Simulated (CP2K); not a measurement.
Several settings converged on a (110) slab of CsCl (cut from a parent of space group no. 221; 4 atoms in the cell)

```yaml
crystal:
  lattice:
    - [4.14060, 0.00000, 0.00000]
    - [0.00000, 5.85569, 0.00000]
    - [0.00000, 0.00000, 16.92779]
  atoms:
    - { symbol: Cs, position: [0.00000, 0.25000, 0.41352] }
    - { symbol: Cl, position: [0.50000, 0.75000, 0.41352] }
    - { symbol: Cs, position: [0.00000, 0.75000, 0.58648] }
    - { symbol: Cl, position: [0.50000, 0.25000, 0.58648] }
```

Base method: PBE, GPW, DZVP-MOLOPT-SR-GTH basis, GTH-PBE potentials (GTH_POTENTIALS) run with CP2K 2026.2.

Base settings: CUTOFF = 500 Ry; REL_CUTOFF = 40 Ry; SMEAR/METHOD = FERMI_DIRAC; ELECTRONIC_TEMPERATURE = 232.09 K; KPOINTS/SCHEME = MACDONALD 3 2 1 0 0.25 0; XC_FUNCTIONAL = PBE; Cs/BASIS_SET = DZVP-MOLOPT-SR-GTH; Cs/POTENTIAL = GTH-PBE-q9; Cl/BASIS_SET = DZVP-MOLOPT-SR-GTH; Cl/POTENTIAL = GTH-PBE-q7.

Core times come from one kind of shared machine, to one figure; runs under 30 s give none.

**The vacuum**

The mesh stays at the base's, so the ladder's end is converged at best in this setting alone.

Only quantities that move along the ladder and can be compared are tabulated; forces are left out, as grid noise moves with the cell; the gap is left out on so coarse a mesh.

| vacuum between outermost atoms (Å) | free energy less the last step's (meV/atom) | core time / last (rough) |
|---|---|---|
| 3.0 | -162.90 | – |
| 5.0 | -33.06 | – |
| 7.0 | -7.48 | 0.3 |
| 10.0 | -0.17 | 0.3 |
| 14.0 | -0.01 | 0.5 |
| 30.0 | 0.00 | 1 |

Smallest vacuum between outermost atoms (Å) that holds the free energy within 5 meV/atom of the last step, with all finer ones: 10.0, at about 0.3 of the last step's time; the step before is off by 7.5 meV/atom.

**The k-point mesh**

Only quantities that move along the ladder and can be compared are tabulated.

| KPOINTS/SCHEME | free energy less the last step's (meV/atom) | largest difference of a force vector from the last step's (eV/Å) |
|---|---|---|
| MACDONALD 2 1 1 0.25 0 0 | -8.71 | 0.060 |
| MACDONALD 3 2 1 0 0.25 0 | 0.46 | 0.012 |
| MONKHORST-PACK 3 3 1 | -0.26 | 0.009 |
| MACDONALD 5 4 1 0 0.125 0 | 0.14 | 0.003 |
| MONKHORST-PACK 7 5 1 | 0.15 | 0.001 |
| MONKHORST-PACK 15 11 1 | 0.00 | 0.000 |

Coarsest KPOINTS/SCHEME that holds the free energy within 5 meV/atom of the last step, with all finer ones: MACDONALD 3 2 1 0 0.25 0; the step before is off by 8.7 meV/atom.

Coarsest KPOINTS/SCHEME that holds the forces within 0.01 eV/Å of the last step, with all finer ones: MONKHORST-PACK 3 3 1; the step before is off by 0.012 eV/Å.

On the base run: the starting cell has typed, rounded lattice constants, without a prior relaxation at this level. The slab is cut from that crystal, and its faces are unrelaxed. Its lattice was rescaled by up to half a per cent. Spin polarisation is off, which suits a non-polar face of closed-shell ions. Values carry the incompleteness of an atom-centred basis.
